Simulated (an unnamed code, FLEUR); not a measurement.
A FLEUR input for a self-consistent single point of Fe3Ge (Fm-3m, 4 atoms in the cell) (DFT, PBEsol, all-electron FLAPW (FLEUR), scalar-relativistic valence with spin-orbit coupling in second variation):

Input of the input generator:

```
Fe3Ge crystal
&input film=f /
0.0000000000 5.3927700234 5.3927700234
5.3927700234 -0.0000000000 5.3927700234
5.3927700234 5.3927700234 -0.0000000000
1.0
1.0 1.0 1.0

4
26 0.5000000000 0.5000000000 0.5000000000 : 4.00
26 0.2500000000 0.2500000000 0.2500000000 : 4.00
26 0.7500000000 0.7500000000 0.7500000000 : 4.00
32 0.0000000000 0.0000000000 0.0000000000 : 0.00

&comp jspins=2 /
&exco xctyp='PBEs' /
&kpt div1=7 div2=7 div3=7 /
&soc 0.0 0.0 /
&end /
```

```xml
<?xml version="1.0" encoding="UTF-8" standalone="no"?>
<fleurInput fleurInputVersion="0.39">
   <comment>
      Fe3Ge crystal                                                                                       
   </comment>
   <calculationSetup>
      <cutoffs Kmax="3.6" Gmax="10.8" GmaxXC="10.8" numbands="0"/>
      <scfLoop itmax="100" minDistance="0.00001" maxIterBroyd="99" imix="Anderson" alpha="0.05" precondParam="0.0" spinf="2.0"/>
      <coreElectrons ctail="T" frcor="F" kcrel="0" coretail_lmax="0"/>
      <xcFunctional name="PBEs" relativisticCorrections="F"/>
      <magnetism jspins="2"/>
      <soc l_soc="T" theta="0.0" phi="0.0" spav="F"/>
      <expertModes spex="0" secvar="F"/>
      <geometryOptimization l_f="F" forcealpha="1.0" forcemix="BFGS" epsdisp="0.00001" epsforce="0.00001"/>
      <ldaU l_linMix="F" mixParam="0.05" spinf="1.0"/>
   </calculationSetup>
   <cell>
      <bzIntegration valenceElectrons="62.0" mode="gauss" fermiSmearingEnergy="0.00499791">
         <kPointListSelection listName="default-1"/>
         <!-- k-points included here -->
         <xi:include xmlns:xi="http://www.w3.org/2001/XInclude" href="kpts.xml"> </xi:include>
      </bzIntegration>
      <!-- symmetry operations included here -->
      <xi:include xmlns:xi="http://www.w3.org/2001/XInclude" href="sym.xml"> </xi:include>
      <bulkLattice scale="1.0">
         <bravaisMatrix>
            <row-1>    0.0000000000000000     5.3927700233999998     5.3927700233999998</row-1>
            <row-2>    5.3927700233999998     0.0000000000000000     5.3927700233999998</row-2>
            <row-3>    5.3927700233999998     5.3927700233999998     0.0000000000000000</row-3>
         </bravaisMatrix>
      </bulkLattice>
   </cell>
   <atomSpecies>
      <species name="Iron (Fe) 4.000" element="Fe" atomicNumber="26">
         <mtSphere radius="2.18" gridPoints="753" logIncrement="0.016"/>
         <atomicCutoffs lmax="8" lnonsphr="6"/>
         <electronConfig flipSpins="F">
            <coreConfig>(1s1/2) (2s1/2) (2p1/2) (2p3/2)</coreConfig>
            <valenceConfig>(3s1/2) (3p1/2) (3p3/2) (4s1/2) (3d3/2) (3d5/2)</valenceConfig>
            <stateOccupation state="(3d3/2)" spinUp="2.0" spinDown="0.4"/>
            <stateOccupation state="(3d5/2)" spinUp="3.0" spinDown="0.6"/>
         </electronConfig>
         <energyParameters s="4" p="4" d="3" f="4"/>
         <lo type="SCLO" l="0" n="3" eDeriv="0"/>
         <lo type="SCLO" l="1" n="3" eDeriv="0"/>
      </species>
      <species name="Germanium (Ge)" element="Ge" atomicNumber="32">
         <mtSphere radius="2.18" gridPoints="753" logIncrement="0.016"/>
         <atomicCutoffs lmax="8" lnonsphr="6"/>
         <electronConfig flipSpins="F">
            <coreConfig>(1s1/2) (2s1/2) (2p1/2) (2p3/2) (3s1/2) (3p1/2) (3p3/2)</coreConfig>
            <valenceConfig>(4s1/2) (3d3/2) (3d5/2) (4p1/2) (4p3/2)</valenceConfig>
            <stateOccupation state="(4p1/2)" spinUp="0.3333333333" spinDown="0.3333333333"/>
            <stateOccupation state="(4p3/2)" spinUp="0.6666666667" spinDown="0.6666666667"/>
         </electronConfig>
         <energyParameters s="4" p="4" d="3" f="4"/>
         <lo type="HELO" l="2" n="4" eDeriv="0"/>
      </species>
   </atomSpecies>
   <atomGroups>
      <atomGroup species="Iron (Fe) 4.000">
         <relPos label="                   1">1.000/2.000 1.000/2.000 1.000/2.000</relPos>
         <force calculate="T" relaxXYZ="TTT"/>
      </atomGroup>
      <atomGroup species="Iron (Fe) 4.000">
         <relPos label="                   2">1.000/4.000 1.000/4.000 1.000/4.000</relPos>
         <relPos label="                   3">-1.000/4.000 -1.000/4.000 -1.000/4.000</relPos>
         <force calculate="T" relaxXYZ="TTT"/>
      </atomGroup>
      <atomGroup species="Germanium (Ge)">
         <relPos label="                   4">.0000000000 .0000000000 .0000000000</relPos>
         <force calculate="T" relaxXYZ="TTT"/>
      </atomGroup>
   </atomGroups>
   <output dos="F" band="F" slice="F">
      <checks vchk="F" cdinf="F"/>
      <bandDOS minEnergy="-.5*Htr" maxEnergy="0.5*Htr" sigma="0.015" storeEVData="T"/>
      <vacuumDOS vacdos="F" integ="F" star="F" nstars="0" locx1="0.0" locy1="0.0" locx2="0.0" locy2="0.0" nstm="0" tworkf="0.0"/>
      <unfoldingBand unfoldBand="F" supercellX="1" supercellY="1" supercellZ="1"/>
      <plotting iplot="0" polar="F">
         <plot TwoD="T" vec1="  1.0  0.0  0.0" vec2="  0.0  1.0  0.0" vec3="  0.0  0.0  1.0" zero="  0.0  0.0  0.0" file="plot"/>
      </plotting>
      <chargeDensitySlicing numkpt="0" minEigenval="0.0" maxEigenval="0.0" nnne="0" pallst="F"/>
      <specialOutput eonly="F"/>
      <magneticCircularDichroism mcd="F" energyLo="-10.0" energyUp="0.0"/>
   </output>
  <!-- We include the file relax.xml here to enable relaxations (see documentation) -->
  <xi:include xmlns:xi="http://www.w3.org/2001/XInclude" href="relax.xml"> <xi:fallback/> </xi:include>
</fleurInput>
```

Q: Write the same calculation as an input for the unnamed code.

A: One input that does it (others would too):

Unnamed-code input:
```yaml
crystal:
  lattice:
    - [0.000000, 2.853731, 2.853731]
    - [2.853731, 0.000000, 2.853731]
    - [2.853731, 2.853731, 0.000000]
  atoms:
    - { symbol: Fe, position_ang: [2.853731, 2.853731, 2.853731], spin: 4.0, spin_axis: [0, 0, 1] }
    - { symbol: Fe, position_ang: [1.426865, 1.426865, 1.426865], spin: 4.0, spin_axis: [0, 0, 1] }
    - { symbol: Fe, position_ang: [4.280596, 4.280596, 4.280596], spin: 4.0, spin_axis: [0, 0, 1] }
    - { symbol: Ge, position_ang: [0.000000, 0.000000, 0.000000] }
kpoints:
  mp_grid: { grid: [7, 7, 7] }
hamiltonian:
  xc: pbesol
  pseudopotentials: { paw: { folder: ./paw }, kind: paw_fr }
magnetization:
  noncollinear: true
  spin_orbit: true
scf:
  occupations: { method: gaussian, width: 0.136 }
output:
  forces: true
  eigenvalues: true
  stress: true
```

Basis settings and potentials, where a program has them, do not carry over. This input uses DFT, PBEsol with spin-orbit coupling, plane waves, PAW files made with PBE.

The starting cell comes from a database of computed structures (which also holds hypothetical and non-ambient phases and stackings), without a prior relaxation at this level. Its lattice was rescaled by a random factor within 2.5 % of one.
